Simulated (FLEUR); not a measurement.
**Several settings converged on La (Fm-3m, 1 atom in the cell)**

```
CELL_PARAMETERS angstrom
      0.00000     2.66932     2.66932
      2.66932     0.00000     2.66932
      2.66932     2.66932     0.00000
ATOMIC_POSITIONS crystal
  La 0.00000 0.00000 0.00000
```

Base method: LDA (Perdew-Zunger), all-electron FLAPW (FLEUR), scalar-relativistic valence.

Base settings: Kmax = 3.8 1/bohr; GmaxXC = 15.2 1/bohr; xcFunctional = pz; jspins = 1; l_soc = F; mode = hist; fermiSmearingEnergy = 0.00367493 Htr; mesh (inpgen div1-3) = 5 5 5; inpgen gamma flag = false; Gmax = 15.2 1/bohr.

Core times come from one kind of shared machine, to one figure; runs under 30 s give none.

**The k-point mesh at a smearing width of 0.3 eV**

In this ladder: fermiSmearingEnergy = 0.0110248 Htr. Moved along: kpt_gamma.

Only quantities that move along the ladder and can be compared are tabulated.

| kpt_div | free energy less the last step's (meV/atom) | core time / last (rough) |
|---|---|---|
| 4 4 4 | 76.16 | – |
| 5 5 5 | 21.76 | – |
| 6 6 6 | -4.05 | – |
| 7 7 7 | -3.55 | – |
| 10 10 10 | 0.04 | 0.1 |
| 12 12 12 | -0.02 | 0.2 |
| 14 14 14 | 0.02 | 0.3 |
| 17 17 17 | 0.01 | 0.4 |
| 25 25 25 | 0.00 | 1 |

Coarsest kpt_div that holds the free energy within 5 meV/atom of the last step, with all finer ones: 6 6 6; the step before is off by 22 meV/atom.

Two neighbours can agree and both be off: 6 6 6 and 7 7 7 differ by 0.50 meV/atom in the free energy, yet lie 4.05 and 3.55 meV/atom below the last step.

**The width of Gaussian smearing**

In this ladder: mode = gauss; kpt_div = 8 8 8; kpt_gamma = true.

Narrow widths need finer meshes than wide ones, so the last steps can hold mesh noise.

Only quantities that move along the ladder and can be compared are tabulated; pressure and forces are left out, as mesh noise rules them at narrow widths.

| fermiSmearingEnergy | total energy (no entropy term) less the last step's (meV/atom) |
|---|---|
| 0.0367493 Htr | 451.43 |
| 0.0183747 Htr | 102.73 |
| 0.0110248 Htr | 35.47 |
| 0.00734986 Htr | 15.04 |
| 0.00367493 Htr | 1.24 |
| 0.00183747 Htr | 0.00 |

Widest fermiSmearingEnergy that holds the total energy (no entropy term) within 5 meV/atom of the last step, with all finer ones: 0.00367493 Htr; the step before is off by 15 meV/atom.

On the base run: the starting cell comes from a database of computed structures (which also holds hypothetical and non-ambient phases and stackings), without a prior relaxation at this level. Its lattice was rescaled by up to half a per cent. Values depend on the basis (sphere radii, cutoffs, local orbitals), which need not be converged.

Left out of this page: 2 runs of the series outside the window shown, repeating another row's setting, or not comparable.
